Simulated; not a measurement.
Be(Se,Te) alloys, zinc blende start, 16-atom cells

Cells and atoms relaxed. Order is of the mixed sites (0 random, negative unlike neighbours favoured); cells of high symmetry are ordered arrangements. Sheared cells and those that changed their type are left out. Enthalpies are against end members in the zinc blende type.

These are PBE (plane waves to 420 eV, PAW) values and carry that method's errors. Spin–orbit coupling is left out; with elements this heavy it can move edges by tenths of an eV.

```
site fractions          space group  order in the first shell  volume (Å³/atom)  mixing enthalpy (meV a site of the first mixed sublattice)  PBE gap (eV)
----------------------  -----------  ------------------------  ----------------  ----------------------------------------------------------  ------------
(1) Se 0.125, Te 0.875        F-43m                     -0.14             22.01                                                          34          1.91
(2) Se 0.375, Te 0.625          R3m                     -0.07             20.69                                                          79          1.80
(3) Se 0.500, Te 0.500         Ima2                     -0.17             19.99                                                          83          1.83
(4) Se 0.500, Te 0.500          R3m                      0.00             20.00                                                          88          1.83
(5) Se 0.500, Te 0.500        P-4m2                     -0.33             19.98                                                          77          1.90
(6) Se 0.500, Te 0.500         Ima2                     -0.17             19.99                                                          83          1.83
(7) Se 0.750, Te 0.250         Amm2                     -0.11               ___                                                         ___          1.94
```

### Question
Complete the blanks.

### Answer

- (7) Se 0.750, Te 0.250, volume (Å³/atom): 18.66
- (7) Se 0.750, Te 0.250, mixing enthalpy (meV a site of the first mixed sublattice): 67
